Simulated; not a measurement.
Binding of ZrS2 on ZrS2 near contact

Two rigid sheets, ZrS2 (1T) above ZrS2 (1T) (upper sheet straight over the lower one, metal over metal), each with the shape of the free sheet, in a cell of 11.53 Å² and 31 Å height. The binding is the energy over the separate sheets in the same cell, negative where they attract. The registry is imposed and needn't be the lowest. The numbers are results of PBE with D3(BJ) dispersion (plane waves to 420 eV, PAW), not measurements. All rows share a 12×12×1 k mesh and Fermi-Dirac smearing of 0.05 eV (energies taken to zero smearing), without spin polarisation or spin-orbit coupling. d is the gap between the facing planes of atoms.

| d (Å) | binding (meV/Å²) |
|---|---|
| 2.50 | ? |
| 2.65 | -23.24 |
| 2.80 | -24.14 |
| 3.00 | -23.51 |
| 3.20 | -21.79 |
| 3.40 | -19.63 |
| 3.70 | -16.30 |

Problem. Fit binding against d with a cubic, and predict the withheld value at d = 2.50.

Solution. With u = d - 3.1, the rows have u = -0.4500, -0.3000, -0.1000, 0.1000, 0.3000, 0.6000. Least squares gives binding = -22.814 + 8.597·u + 11.197·u² - 12.449·u³. Residuals (row less fit): 0.041, -0.091, 0.039, 0.065, -0.067, 0.014; standard error 0.101 (degrees of freedom: 2). The fitted curve has its minimum at d = 2.83, where binding = -24.07. Its curvature there, about 42 meV/Å⁴ or 6.7 × 10¹⁹ N/m³, is a rough spring constant between rigid sheets, since a cubic over an ångström misses higher terms. With masses of 2.24 (ZrS2) and 2.24 (ZrS2) × 10⁻⁶ kg/m² it puts the breathing vibration, √[K(1/ρ₁ + 1/ρ₂)]/(2πc), at roughly 40 cm⁻¹. At the withheld row, u = -0.6000, so binding = -22.814 + 8.597 × (-0.6000) + 11.197 × (-0.6000)² - 12.449 × (-0.6000)³ = -21.252 meV/Å². The calculation gives -20.38 meV/Å², 0.872 meV/Å² above the prediction (11.1 % of the range of binding in the table). The row lies outside the fitted rows, so this is an extrapolation.

Wider gaps were run too and aren't shown. The withheld row lies on the repulsive wall. Only series whose minimum lies among the shown rows, and that the cubic meets within 3 % of their range, are tabulated.

Each row is one calculation, so residuals can be the form's limits or numerical noise.
